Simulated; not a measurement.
Cell of (GaSb)6/(InSb)6 zinc blende (001) superlattice on GaSb -1.0%, relaxed at this level with a, b, angles of the cell held:

```
CELL_PARAMETERS angstrom
      4.35563     0.00000     0.00000
      0.00000     4.35563     0.00000
      0.00000     0.00000    40.09522
ATOMIC_POSITIONS crystal
  Ga 0.00000 0.00000 0.00236
  Sb 0.50000 0.00000 0.04141
  Ga 0.50000 0.50000 0.08041
  Sb 0.00000 0.50000 0.11940
  Ga 0.00000 0.00000 0.15838
  Sb 0.50000 0.00000 0.19735
  Ga 0.50000 0.50000 0.23633
  Sb 0.00000 0.50000 0.27531
  Ga 0.00000 0.00000 0.31430
  Sb 0.50000 0.00000 0.35329
  Ga 0.50000 0.50000 0.39234
  Sb 0.00000 0.50000 0.43109
  In 0.00000 0.00000 0.47568
  Sb 0.50000 0.00000 0.51998
  In 0.50000 0.50000 0.56432
  Sb 0.00000 0.50000 0.60866
  In 0.00000 0.00000 0.65301
  Sb 0.50000 0.00000 0.69735
  In 0.50000 0.50000 0.74170
  Sb 0.00000 0.50000 0.78604
  In 0.00000 0.00000 0.83039
  Sb 0.50000 0.00000 0.87473
  In 0.50000 0.50000 0.91902
  Sb 0.00000 0.50000 0.96361
```

Level of theory: PBE (plane waves to 420 eV, PAW). Spin–orbit coupling is left out. Its k-point mesh 7×7×1, Fermi–Dirac width 0.01 eV.

Q: Give the plane-averaged electrostatic potential energy of an electron along the normal (the smooth PAW potential), about its mean over the cell.

A: 
```csv
z (Å),V (eV)
0.000,0.72
0.297,0.74
0.743,0.62
1.040,0.15
1.337,-0.47
1.634,-0.74
2.079,-0.30
2.376,0.32
2.673,0.72
2.970,0.76
3.416,0.74
3.713,0.77
4.010,0.42
4.307,-0.16
4.752,-0.73
5.049,-0.56
5.346,0.01
5.643,0.53
6.089,0.76
6.386,0.71
6.683,0.78
6.980,0.63
7.425,-0.15
7.722,-0.65
8.019,-0.71
8.465,0.00
8.762,0.52
9.059,0.79
9.356,0.72
9.801,0.78
10.098,0.64
10.395,0.19
10.692,-0.44
11.138,-0.71
11.435,-0.34
11.732,0.28
12.029,0.70
12.474,0.72
12.771,0.73
13.068,0.77
13.365,0.45
13.811,-0.42
14.108,-0.73
14.405,-0.59
14.702,-0.03
15.147,0.70
15.444,0.77
15.741,0.71
16.187,0.76
16.484,0.44
16.781,-0.07
17.078,-0.55
17.523,-0.45
17.820,0.22
18.117,1.05
18.414,0.46
18.860,-1.55
19.157,-1.78
19.454,-0.94
19.751,0.54
20.196,0.63
20.493,-0.17
20.790,-0.52
21.087,-0.37
21.533,0.72
21.830,0.94
22.127,-0.36
22.424,-1.57
22.869,-1.47
23.166,-0.15
23.463,1.01
23.760,0.60
24.206,-0.42
24.503,-0.51
24.800,-0.09
25.245,1.04
25.542,0.37
25.839,-1.11
26.136,-1.81
26.582,-0.87
26.879,0.62
27.176,0.97
27.473,0.14
27.918,-0.53
28.215,-0.35
28.512,0.32
28.809,1.05
29.255,-0.45
29.552,-1.61
29.849,-1.75
30.146,-0.83
30.591,1.03
30.888,0.55
31.185,-0.22
31.482,-0.53
31.928,-0.05
32.225,0.79
32.522,0.88
32.967,-1.17
33.264,-1.82
33.561,-1.39
33.858,-0.02
34.304,0.94
34.601,0.10
34.898,-0.44
35.195,-0.49
35.640,0.37
35.937,1.05
36.234,0.24
36.531,-1.21
36.977,-1.72
37.274,-0.74
37.571,0.73
37.868,0.93
38.313,-0.31
38.610,-0.63
38.907,-0.48
39.204,0.06
39.650,0.71
39.947,0.75
```
